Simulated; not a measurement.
# Response to strain in Na2S

Consider Na₂S in the anti-fluorite structure (space group Fm-3m, No. 225; a = 6.568 Å). Axes: x, y, z lie along the cube axes.

Strains are applied to the cell and any free atomic positions relax; under biaxial strain the out-of-plane vector relaxes too.

Method: PBE, PAW, 420 eV (scalar-relativistic without spin-orbit coupling).

Notes on the quantities. energy relative to the base: free energy F; in-plane stress: mean in-plane stress (compression positive).

| variant | energy relative to the base | in-plane stress | out-of-plane strain | electron mass |
|---|---|---|---|---|
| base | 0 meV/atom | – | – | 0.29 mₑ (at Γ) |
| biaxial strain −2.50 %, plane normal [111], relaxed out of plane | +5.6 meV/atom | +1.6 GPa | +1.68 % | 0.28 mₑ out of plane, 0.29 mₑ in plane (at Γ) |
| biaxial strain −1.67 %, plane normal [111], relaxed out of plane | +2.4 meV/atom | +1.0 GPa | +1.11 % | 0.29 mₑ (at Γ) |
| biaxial strain −1.25 %, plane normal [111], relaxed out of plane | +1.4 meV/atom | +0.8 GPa | +0.81 % | 0.29 mₑ (at Γ) |
| biaxial strain −0.83 %, plane normal [111], relaxed out of plane | +0.6 meV/atom | +0.5 GPa | +0.53 % | 0.29 mₑ (at Γ) |
| biaxial strain −0.42 %, plane normal [111], relaxed out of plane | +0.2 meV/atom | +0.2 GPa | +0.27 % | 0.29 mₑ (at Γ) |
| biaxial strain +0.42 %, plane normal [111], relaxed out of plane | +0.1 meV/atom | -0.2 GPa | -0.26 % | 0.29 mₑ (at Γ) |
| biaxial strain +1.25 %, plane normal [111], relaxed out of plane | +1.3 meV/atom | -0.7 GPa | -0.79 % | 0.29 mₑ (at Γ) |
| biaxial strain +1.67 %, plane normal [111], relaxed out of plane | +2.3 meV/atom | -0.9 GPa | -1.05 % | 0.29 mₑ (at Γ) |
| biaxial strain +2.08 %, plane normal [111], relaxed out of plane | +3.5 meV/atom | -1.1 GPa | -1.30 % | 0.29 mₑ (at Γ) |

The levels and masses belong to the bands next to the band gap. Masses are band curvatures over ±0.01 Å⁻¹ around the edge. No phonon test of stability was made.
